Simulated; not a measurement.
## SrTe: energy against strain

SrTe (rock salt, Fm-3m, 36.046 Å³/atom at rest, cube axes along x, y and z) under a strain ε along a cube axis (axis z), the other axes held. PBEsol in a plane-wave DFT program (PAW, default set), 420 eV, 9×9×9 Γ-centred mesh, Fermi-Dirac smearing 0.05 eV; ions are relaxed within the symmetry of each cell.

Here s stands for strain and y for E less E0.

| strain (%) | E less E0 (meV/atom) |
|---|---|
| -3.00 | ? |
| -1.50 | 2.33 |
| -1.00 | 1.01 |
| -0.50 | 0.25 |
| 0.00 | 0.00 |
| 0.50 | 0.23 |
| 1.00 | 0.93 |
| 1.50 | 2.04 |

Question: Using a parabola, estimate the missing y at s = -3.00 from the other rows, showing the fit.

Answer: Least squares gives y = -0.002 - 0.0750·s + 0.9719·s². Residuals (row less fit): 0.033, -0.035, -0.028, 0.002, 0.027, 0.035, -0.032; standard error 0.039 (degrees of freedom: 4). Twice the quadratic coefficient over the volume, 2 × 0.9719 meV × 10⁴ × 0.1602 / 36.046 Å³, is the elastic constant C11 = 86 ± 1.5 GPa. At the withheld row, y = -0.002 - 0.0750 × (-3.0) + 0.9719 × (-3.0)² = 8.970 meV/atom. The calculation gives 9.97 meV/atom, 1.000 meV/atom above the prediction (10.0 % of the range of y in the table). The row lies outside the fitted rows, so this is an extrapolation. From the scatter of the fitted rows alone, a prediction at this place has a standard error of 0.149 meV/atom, so the miss is 6.7 times that.

One order more, fitted to all 13 runs of the series, follows each within 0.01, so the miss is the next term of a smooth law. Rows are the converged runs of the series near zero and its far end; series whose fitted rows scatter by over a few per cent of the range, as at a crossing or softening among them, aren't shown in this form. Most that stay on the fit to the last digits aren't either.
